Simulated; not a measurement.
Given:

Host crystal: corundum, with a band gap (PBE, scalar-relativistic without spin-orbit coupling).

End structure of NH3 on the (0001) surface of corundum (every outer O closed by H; a constructed slab, bottom: 3 O), one in a cell of 20 Å², started at the site 'top H #3':

```xyz
28
Lattice="4.8088 0.0000 0.0000 -2.4044 4.1645 0.0000 0.0000 0.0000 27.5000" Properties=species:S:1:pos:R:3 pbc="T T T"
O      1.4084     2.8738    10.4589
O     -0.8867     4.1310    10.5192
O     -0.7998     1.4771    10.4779
Al    -0.1076     0.0228    11.3873
Al    -0.0783     2.8112    11.7106
O      0.6542     1.3127    12.6502
O     -1.7377     2.9118    12.6473
O      3.2413     0.0344    12.6452
Al     2.3208     1.4238    13.4716
Al    -0.0779     0.0332    14.0074
O      3.8115     1.4256    14.8296
O      1.5784     2.7003    14.8264
O      1.5852     0.1386    14.8395
Al    -0.0843     2.8093    15.7625
Al     2.3287     1.4071    16.0865
O      0.6405     4.1371    17.0055
O      0.7228     1.5084    16.9902
O     -1.6099     2.7658    16.9438
H      1.9216     2.0383    10.4307
H      1.5573    -0.3671     9.6147
H      4.5053     1.6129     9.6573
H      1.6229     4.1678    16.9991
H      0.7860     1.9957    17.8238
H     -1.3657     2.7157    17.8893
N      4.1106     3.5630    19.5310
H      4.7090     4.0042    18.8124
H      3.3503     4.2185    19.7196
H      4.6541     3.4801    20.3906
```

Model: 28-atom slab, 8.3 Å thick at the start with caps and adatoms under the adsorbate (thin: gaps and levels are the slab's own), 5x5x1 mesh, Fermi-Dirac 0.01 eV, dipole correction, 11 atoms held, the rest relaxed; no symmetry held; no spin, no spin-orbit, no U. At the end no host atom lies within bonding distance. In D3-corrected PBE it is, or lies within 0.03 eV of, the lowest of the starts that converged.

A negative adsorption energy means that the adsorbate is more stable on the surface than in its reference.

**Question.** Estimate the highest filled level below the top vacuum level that PBE with D3(BJ) dispersion returns for this input.

**Answer.** 4.72 eV

**Question.** What is the computed adsorption energy against NH3(g) (PBE with D3(BJ) dispersion)?

**Answer.** -0.50 eV

**Question.** What is the computed gap of the slab on its k-mesh (PBE with D3(BJ) dispersion)?

**Answer.** 3.60 eV

**Question.** Give the change of the step from the bottom to the top vacuum level, against the clean slab at the level PBE with D3(BJ) dispersion.

**Answer.** -0.77 eV
